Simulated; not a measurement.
Start from CsPbBr$_{3}$ in the cubic perovskite structure (space group Pm-3m, No. 221; a = 5.872 Å).

Now apply this change: a hydrostatic pressure of 1.8 GPa.

Levels (PAW): PBEsol (420 eV, no spin-orbit coupling); r2SCAN (500 eV, scalar-relativistic without spin-orbit coupling).

The geometry is relaxed with PBEsol.

| Item | Value |
|---|---|
| PBEsol lowest conduction level above the VBM at special points | R 1.11 eV; M 1.75 eV; X 2.32 eV; Γ 2.49 eV |
| PBEsol width of the top valence band | 2.56 eV |
| PBEsol pressure | 18.0 kbar |

Q: How does going to r2SCAN change the lowest conduction level above the VBM at special points, width of the top valence band and pressure?

A: The lowest conduction level above the VBM at special points changes from R 1.11 eV; M 1.75 eV; X 2.32 eV; Γ 2.49 eV to R 1.55 eV; M 2.17 eV; X 2.73 eV; Γ 3.06 eV; the width of the top valence band increases by 0.225 eV (2.56 eV → 2.79 eV); the pressure rises by 10.1 kbar to 28.1 kbar.

Single points use the geometry relaxed with PBEsol. Their cutoffs differ, which shifts pressures a little. Spin-orbit coupling, missing from the scalar runs, can matter with Pb. The levels and masses belong to the bands next to the band gap. Load acts through the strain it causes; cell and atoms are relaxed under it. Whether these cells are dynamically stable was not tested. Many cubic perovskites are stable only at high temperature; tilts and polar distortions were not tested. This is not the structure that CsPbBr3 has at room temperature and ambient pressure.
